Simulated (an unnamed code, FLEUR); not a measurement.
A FLEUR input for a self-consistent single point of SnSeS (P3m1, 3 atoms in the cell) (DFT, LDA (Vosko-Wilk-Nusair), all-electron FLAPW (FLEUR), scalar-relativistic valence):

Input of the input generator:

```
SnSeS crystal
&input film=f /
7.0875856307 0.0000005618 0.0000000000
-3.5437933019 6.1380289268 0.0000000000
0.0000000000 0.0000000000 11.9955354638
1.0
1.0 1.0 1.0

3
50 0.3333333333 0.6666666667 0.0076500000
34 -0.0000000000 0.0000000000 0.7577100000
16 0.6666666667 0.3333333333 0.2346400000

&comp jspins=1 /
&exco xctyp='vwn' /
&kpt div1=8 div2=8 div3=4 gamma=t /
&end /
```

```xml
<?xml version="1.0" encoding="UTF-8" standalone="no"?>
<fleurInput fleurInputVersion="0.39">
   <comment>
      SnSeS crystal                                                                                       
   </comment>
   <calculationSetup>
      <cutoffs Kmax="4.4" Gmax="17.6" GmaxXC="17.6" numbands="0"/>
      <scfLoop itmax="80" minDistance="0.00001" maxIterBroyd="15" imix="Anderson" alpha="0.05" precondParam="0.0" spinf="2.0"/>
      <coreElectrons ctail="T" frcor="F" kcrel="0" coretail_lmax="0"/>
      <xcFunctional name="vwn" relativisticCorrections="F"/>
      <magnetism jspins="1"/>
      <soc l_soc="F" theta="0.0" phi="0.0" spav="F"/>
      <expertModes spex="0" secvar="F"/>
      <geometryOptimization l_f="T" forcealpha="1.0" forcemix="BFGS" epsdisp="0.00001" epsforce="0.00001"/>
      <ldaU l_linMix="F" mixParam="0.05" spinf="1.0"/>
   </calculationSetup>
   <cell>
      <bzIntegration valenceElectrons="36.0" mode="hist" fermiSmearingEnergy="0.0001">
         <kPointListSelection listName="default-1"/>
         <!-- k-points included here -->
         <xi:include xmlns:xi="http://www.w3.org/2001/XInclude" href="kpts.xml"> </xi:include>
      </bzIntegration>
      <!-- symmetry operations included here -->
      <xi:include xmlns:xi="http://www.w3.org/2001/XInclude" href="sym.xml"> </xi:include>
      <bulkLattice scale="1.0">
         <bravaisMatrix>
            <row-1>    7.0875856306999996     0.0000005618000000     0.0000000000000000</row-1>
            <row-2>   -3.5437933019000001     6.1380289267999997     0.0000000000000000</row-2>
            <row-3>    0.0000000000000000     0.0000000000000000    11.9955354637999996</row-3>
         </bravaisMatrix>
      </bulkLattice>
   </cell>
   <atomSpecies>
      <species name="Tin (Sn)" element="Sn" atomicNumber="50">
         <mtSphere radius="2.63" gridPoints="925" logIncrement="0.014"/>
         <atomicCutoffs lmax="10" lnonsphr="8"/>
         <electronConfig flipSpins="F">
            <coreConfig>(1s1/2) (2s1/2) (2p1/2) (2p3/2) (3s1/2) (3p1/2) (3p3/2) (4s1/2) (3d3/2) (3d5/2) (4p1/2) (4p3/2)</coreConfig>
            <valenceConfig>(5s1/2) (4d3/2) (4d5/2) (5p1/2) (5p3/2)</valenceConfig>
            <stateOccupation state="(5p1/2)" spinUp="0.3333333333333" spinDown="0.3333333333333"/>
            <stateOccupation state="(5p3/2)" spinUp="0.6666666666667" spinDown="0.6666666666667"/>
         </electronConfig>
         <energyParameters s="5" p="5" d="5" f="4"/>
         <lo type="SCLO" l="2" n="4" eDeriv="0"/>
      </species>
      <species name="Selenium (Se)" element="Se" atomicNumber="34">
         <mtSphere radius="2.11" gridPoints="745" logIncrement="0.017"/>
         <atomicCutoffs lmax="8" lnonsphr="6"/>
         <electronConfig flipSpins="F">
            <coreConfig>(1s1/2) (2s1/2) (2p1/2) (2p3/2) (3s1/2) (3p1/2) (3p3/2)</coreConfig>
            <valenceConfig>(4s1/2) (3d3/2) (3d5/2) (4p1/2) (4p3/2)</valenceConfig>
            <stateOccupation state="(4p1/2)" spinUp="0.6666666666667" spinDown="0.6666666666667"/>
            <stateOccupation state="(4p3/2)" spinUp="1.3333333333333" spinDown="1.3333333333333"/>
         </electronConfig>
         <energyParameters s="4" p="4" d="3" f="4"/>
      </species>
      <species name="Sulfur (S)" element="S" atomicNumber="16">
         <mtSphere radius="1.81" gridPoints="639" logIncrement="0.018"/>
         <atomicCutoffs lmax="8" lnonsphr="6"/>
         <electronConfig flipSpins="F">
            <coreConfig>(1s1/2) (2s1/2) (2p1/2) (2p3/2)</coreConfig>
            <valenceConfig>(3s1/2) (3p1/2) (3p3/2)</valenceConfig>
            <stateOccupation state="(3p1/2)" spinUp="0.6666666666667" spinDown="0.6666666666667"/>
            <stateOccupation state="(3p3/2)" spinUp="1.3333333333333" spinDown="1.3333333333333"/>
         </electronConfig>
         <energyParameters s="3" p="3" d="3" f="4"/>
      </species>
   </atomSpecies>
   <atomGroups>
      <atomGroup species="Tin (Sn)">
         <relPos label="                   1">1.000/3.000 -1.000/3.000 .0076500000</relPos>
         <force calculate="T" relaxXYZ="TTT"/>
      </atomGroup>
      <atomGroup species="Selenium (Se)">
         <relPos label="                   2">.0000000000 .0000000000 -.2422900000</relPos>
         <force calculate="T" relaxXYZ="TTT"/>
      </atomGroup>
      <atomGroup species="Sulfur (S)">
         <relPos label="                   3">-1.000/3.000 1.000/3.000 .2346400000</relPos>
         <force calculate="T" relaxXYZ="TTT"/>
      </atomGroup>
   </atomGroups>
   <output dos="F" band="F" slice="F">
      <checks vchk="F" cdinf="F"/>
      <bandDOS minEnergy="-.5*Htr" maxEnergy="0.5*Htr" sigma="0.015" storeEVData="T"/>
      <vacuumDOS vacdos="F" integ="F" star="F" nstars="0" locx1="0.0" locy1="0.0" locx2="0.0" locy2="0.0" nstm="0" tworkf="0.0"/>
      <unfoldingBand unfoldBand="F" supercellX="1" supercellY="1" supercellZ="1"/>
      <plotting iplot="0" polar="F">
         <plot TwoD="T" vec1="  1.0  0.0  0.0" vec2="  0.0  1.0  0.0" vec3="  0.0  0.0  1.0" zero="  0.0  0.0  0.0" file="plot"/>
      </plotting>
      <chargeDensitySlicing numkpt="0" minEigenval="0.0" maxEigenval="0.0" nnne="0" pallst="F"/>
      <specialOutput eonly="F"/>
      <magneticCircularDichroism mcd="F" energyLo="-10.0" energyUp="0.0"/>
   </output>
  <!-- We include the file relax.xml here to enable relaxations (see documentation) -->
  <xi:include xmlns:xi="http://www.w3.org/2001/XInclude" href="relax.xml"> <xi:fallback/> </xi:include>
</fleurInput>
```

### Question
Write the same calculation as an input for the unnamed code.

### Answer
One input that does it (others would too):

Unnamed-code input:
```yaml
crystal:
  lattice:
    - [3.750589, 0.000000, 0.000000]
    - [-1.875295, 3.248105, 0.000000]
    - [0.000000, 0.000000, 6.347764]
  atoms:
    - { symbol: Sn, position: [0.333333, 0.666667, 0.007650] }
    - { symbol: Se, position: [0.000000, 0.000000, 0.757710] }
    - { symbol: S, position: [0.666667, 0.333333, 0.234640] }
kpoints:
  mp_grid: { grid: [8, 8, 4] }
hamiltonian:
  xc: lda
  pseudopotentials: { paw: { folder: ./paw }, kind: paw }
scf:
  occupations: { method: fixed }
output:
  forces: true
  eigenvalues: true
  stress: true
```

Basis, cutoffs, solver keys and any potentials are the target program's own. This input uses DFT, LDA (PW92), plane waves, PAW files made with PBE. LDA parametrisations can differ slightly between programs.

The starting cell comes from a database of computed structures (which also holds hypothetical and non-ambient phases and stackings), without a prior relaxation at this level. Its lattice was rescaled by a random factor within 2.5 % of one. For this run, on top of that: lattice scaled by 0.98.
